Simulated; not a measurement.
Start of a relaxation of bcc Mo (1 1 0) on monoclinic HfO2 (0 1 0), one O vacancy in the substrate about 2 Å from each interface (film strained to the substrate, started from cuts of the bulks and a machine-learned relaxation; slabs Hf10O20 and Mo20, which can lie off the formulas), prepared with a machine-learned potential:

```
CELL_PARAMETERS angstrom
      5.35245     0.00000    -0.15481
      0.86626     5.08831     0.04616
      0.39164    -0.91225    27.26164
ATOMIC_POSITIONS crystal
  Hf 0.31492 0.19001 0.10313
  Hf 0.75624 0.56243 0.07877
  Hf 0.15764 0.74446 0.19939
  Hf 0.74875 0.31888 0.18572
  O  0.11962 0.07687 0.15854
  O  0.78636 0.97006 0.22152
  O  0.45191 0.83350 0.07654
  O  0.10469 0.39808 0.05377
  O  0.89322 0.60839 0.14617
  O  0.39422 0.48569 0.15446
  O  0.69667 0.21851 0.10452
  Hf 0.25453 0.31904 0.29582
  Hf 0.65493 0.77851 0.27931
  Hf 0.16672 0.77621 0.38944
  Hf 0.75595 0.34781 0.37567
  O  0.12265 0.12339 0.35290
  O  0.79383 0.01448 0.41690
  O  0.29565 0.97293 0.25502
  O  0.61298 0.12347 0.32026
  O  0.97640 0.48561 0.24077
  O  0.93375 0.61006 0.33404
  O  0.42357 0.60713 0.33396
  O  0.48743 0.48956 0.24160
  Hf 0.16756 0.52329 0.49446
  Hf 0.60748 0.89514 0.47288
  O  0.46724 0.24753 0.50049
  O  0.02823 0.47986 0.42747
  O  0.82458 0.67480 0.52047
  O  0.22187 0.87274 0.46998
  O  0.52294 0.60140 0.42149
  Mo 0.16018 0.14102 0.62523
  Mo 0.66153 0.13731 0.62690
  Mo 0.90724 0.63892 0.62239
  Mo 0.40550 0.63716 0.62555
  Mo 0.79466 0.39654 0.70583
  Mo 0.29206 0.39496 0.70648
  Mo 0.54358 0.89305 0.70649
  Mo 0.04282 0.89266 0.70552
  Mo 0.42538 0.65285 0.79153
  Mo 0.92595 0.65322 0.79155
  Mo 0.17558 0.15245 0.79133
  Mo 0.67659 0.15273 0.79115
  Mo 0.05714 0.91511 0.87772
  Mo 0.55675 0.91434 0.87624
  Mo 0.80708 0.41248 0.87662
  Mo 0.30511 0.41275 0.87664
  Mo 0.68037 0.17137 0.95764
  Mo 0.17901 0.18232 0.95918
  Mo 0.44133 0.67507 0.95622
  Mo 0.93939 0.67073 0.95848
```

The numbers are results of PBE (plane waves to 420 eV, PAW), not measurements. No spin–orbit coupling; the runs are not spin-polarised. Its k-point mesh 5×5×1, Fermi–Dirac width 0.05 eV.

Held fixed: cell quantities a, b, gamma; free forces relaxed under 0.04 eV/Å.

### Question
What does it relax into, and how much energy is released?

### Answer
The energy falls by 5.649 eV, and the end has space group P1.

```
CELL_PARAMETERS angstrom
      5.35004     0.00015    -0.22329
      0.86165     5.08861    -0.08436
     -0.01587    -1.52420    25.23791
ATOMIC_POSITIONS crystal
  Hf 0.24613 0.19590 0.08953
  Hf 0.66065 0.64072 0.07629
  Hf 0.18875 0.67800 0.19418
  Hf 0.77468 0.22513 0.17657
  O  0.13917 0.01331 0.15264
  O  0.82908 0.89429 0.21949
  O  0.29264 0.82776 0.05260
  O  0.93992 0.33869 0.03776
  O  0.95183 0.49025 0.13512
  O  0.45120 0.48528 0.13274
  O  0.64022 0.00975 0.11254
  Hf 0.28852 0.26733 0.29798
  Hf 0.70174 0.71121 0.28013
  Hf 0.21543 0.75335 0.40153
  Hf 0.80141 0.30055 0.38394
  O  0.16096 0.08424 0.35864
  O  0.85096 0.96542 0.42558
  O  0.33275 0.90583 0.25551
  O  0.65745 0.07270 0.32266
  O  0.01009 0.41939 0.23954
  O  0.98013 0.55922 0.33862
  O  0.48126 0.55808 0.34369
  O  0.50901 0.42046 0.23449
  Hf 0.32914 0.33780 0.50184
  Hf 0.74369 0.78260 0.48857
  O  0.69697 0.15020 0.52579
  O  0.03833 0.48840 0.44301
  O  0.04860 0.63839 0.54045
  O  0.34976 0.96868 0.46562
  O  0.53900 0.49305 0.44543
  Mo 0.10551 0.17515 0.61475
  Mo 0.58952 0.18089 0.60558
  Mo 0.83400 0.68149 0.61189
  Mo 0.34844 0.67285 0.60659
  Mo 0.72560 0.45801 0.69865
  Mo 0.23054 0.45698 0.69812
  Mo 0.48028 0.95735 0.69980
  Mo 0.97934 0.95613 0.69861
  Mo 0.36898 0.73860 0.78929
  Mo 0.87061 0.73782 0.78886
  Mo 0.11630 0.23932 0.78931
  Mo 0.61804 0.23840 0.78887
  Mo 0.00769 0.02100 0.87956
  Mo 0.50659 0.01984 0.87838
  Mo 0.75631 0.52009 0.88007
  Mo 0.26155 0.51909 0.87949
  Mo 0.63886 0.30406 0.97160
  Mo 0.15314 0.29566 0.96631
  Mo 0.39736 0.79642 0.97268
  Mo 0.88164 0.80173 0.96331
```
